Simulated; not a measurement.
Band structure of a (001) slab of Y (cut from a parent of space group no. 194; 4 atoms in the cell).

```xyz
4
Lattice="3.6375 0.0000 0.0000 -1.8188 3.1502 0.0000 0.0000 0.0000 24.7385" Properties=species:S:1:pos:R:3 pbc="T T T"
Y      0.0000     0.0000    16.7385
Y      0.0000     0.0000    10.9128
Y      0.0000     2.1001     8.0000
Y      1.8188     1.0501    13.8257
```

Method of the run: PBE (plane waves, PAW).

Settings: basis.ecutwfc = 420 eV; kpoints.mp_grid.grid = 10 10 1; hamiltonian.xc = pbe; hamiltonian.pseudopotentials = {kind: paw} (the program's default PAW files); scf.occupations.method = gaussian; scf.occupations.width = 0.2 eV; kpoints.band_path.path = [[0.0, 0.0, 0.0], [0.5, 0.0, 0.0], [0.33333333, 0.33333333, 0.0], [0.0, 0.0, 0.0]]; kpoints.band_path.npoints = 8.

The starting cell was generated: these elements placed on a structure prototype, without a prior relaxation; it need not be a known phase or ordering of this composition. The slab is cut from that crystal, and its faces are unrelaxed. Its lattice was rescaled in the plane by a random factor within 2.5 % of one. The two faces of this cut differ, and no dipole correction was used.

Levels in eV from the Fermi level, bands 19 to 26:
| point | 19 | 20 | 21 | 22 | 23 | 24 | 25 | 26 |
|---|---|---|---|---|---|---|---|---|
| Γ | -2.95 | -2.13 | 0.14 | 0.18 | 0.60 | 0.94 | 1.57 | 1.57 |
| M | -1.35 | -1.23 | -0.58 | -0.47 | 0.01 | 0.55 | 0.63 | 1.12 |
| K | -0.54 | -0.50 | -0.41 | -0.09 | -0.08 | 0.35 | 0.40 | 0.48 |

Bands cross the Fermi level along this path, so the cell is metallic at this level.

Keys are those of the program.
